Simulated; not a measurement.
By LDA and PBEsol, the system below comes out a metal.

```
CELL_PARAMETERS angstrom
      3.19860     0.00000     0.00000
     -1.59930     4.15799     0.00000
      1.59930     0.00000     4.15799
ATOMIC_POSITIONS crystal
  Sn 0.75000 0.50000 0.50000
  Sn 0.00000 0.00000 0.00000
```

Space group of this cell: I4_1/amd. The cell is taken as given; by PBEsol its mean pressure is -1.5 GPa.

The current runs along the normal of the first two printed vectors, the (110) plane. All runs by the program, plane waves and PAW, without spin-orbit coupling; the base is PBEsol.

```json
[
 {"run": "base", "mean pressure (GPa)": "-1.5", "G/A, both spins (10¹⁵ S/m²)": "0.96"},
 {"run": "all lengths scaled by 0.98", "mean pressure (GPa)": "2.0", "G/A, both spins (10¹⁵ S/m²)": "0.96"},
 {"run": "all lengths scaled by 1.02", "mean pressure (GPa)": "-4.0", "G/A, both spins (10¹⁵ S/m²)": "[?]"},
 {"run": "lda in place of pbesol", "mean pressure (GPa)": "-2.9", "G/A, both spins (10¹⁵ S/m²)": "0.96"},
 {"run": "lengths across the current scaled by 0.98, ions clamped", "mean pressure (GPa)": "0.7", "G/A, both spins (10¹⁵ S/m²)": "0.99"},
 {"run": "lengths across the current scaled by 1.02, ions clamped", "mean pressure (GPa)": "-3.2", "G/A, both spins (10¹⁵ S/m²)": "[?]"},
 {"run": "lengths along the current scaled by 0.97, ions clamped", "mean pressure (GPa)": "0.2", "G/A, both spins (10¹⁵ S/m²)": "0.95"},
 {"run": "lengths along the current scaled by 1.03, ions clamped", "mean pressure (GPa)": "-2.8", "G/A, both spins (10¹⁵ S/m²)": "0.97"}
]
```

**Question.** Complete the blanks.

**Answer.** 
- all lengths scaled by 1.02, G/A, both spins (10¹⁵ S/m²): 0.94
- lengths across the current scaled by 1.02, ions clamped, G/A, both spins (10¹⁵ S/m²): 0.94
